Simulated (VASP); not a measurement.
CdF2: stress against strain

CdF2 (fluorite, Fm-3m, 13.810 Å³/atom and stress up to 0.23 GPa in the relaxed cell, cube axes along x, y and z) under a strain ε along a cube axis (axis z), the other axes held. PBE in VASP (plane waves, PAW), 600 eV, 10×10×10 Γ-centred mesh, Gaussian smearing 0.05 eV; ions are relaxed, or left where forces stay under 0.02 eV/Å, within the symmetry of each cell. Against the start cell, which lies near the measured one, the relaxed cell differs by 5.8 % in volume; the values below rest on it. Stress is positive for a compressed cell.

Here s stands for strain and y for stress zz.

```
strain (%)  stress zz (GPa)
----------  ---------------
-1.50                  2.30
-1.00                  1.44
-0.50                  0.60
0.00                  -0.23
0.50                  -1.04
1.00                  -1.82
1.50                  -2.60
3.00                      ?
```

The 7 complete rows are fitted with a straight line, y against s. Means: s 0, y -0.193. About the means, the sum of products is -11.430 and the sum of squares of s is 7.0000; the slope is their ratio. Least squares gives y = -0.193 - 1.6329·s. Residuals (row less fit): 0.044, 0.000, -0.023, -0.037, -0.031, 0.006, 0.042; standard error 0.036 (degrees of freedom: 5). The slope gives the elastic constant C11 = 163 ± 1 GPa (± standard error of the fit, which holds the terms cut off).

Predict the withheld y at s = 3.00 from the fit, and compare with the calculation.

y = -0.193 - 1.6329 × 3.0 = -5.092 GPa. The calculation gives -4.82 GPa, 0.272 GPa above the prediction (3.8 % of the range of y with this row included). The row lies outside the fitted rows, so this is an extrapolation. From the scatter of the fitted rows alone, a prediction at this place has a standard error of 0.057 GPa, so the miss is 4.8 times that.

A polynomial of degree 2 through the 12 other runs of the series gives -4.80 there, so most of the miss is curvature that the fit leaves out. Rows are the converged runs of the series near zero and its far end, less any whose ions stayed unrelaxed beside relaxed ones; series whose fitted rows scatter by over a few per cent of the range, as at a crossing or softening among them, aren't shown in this form. Most that stay on the fit to the last digits aren't either.
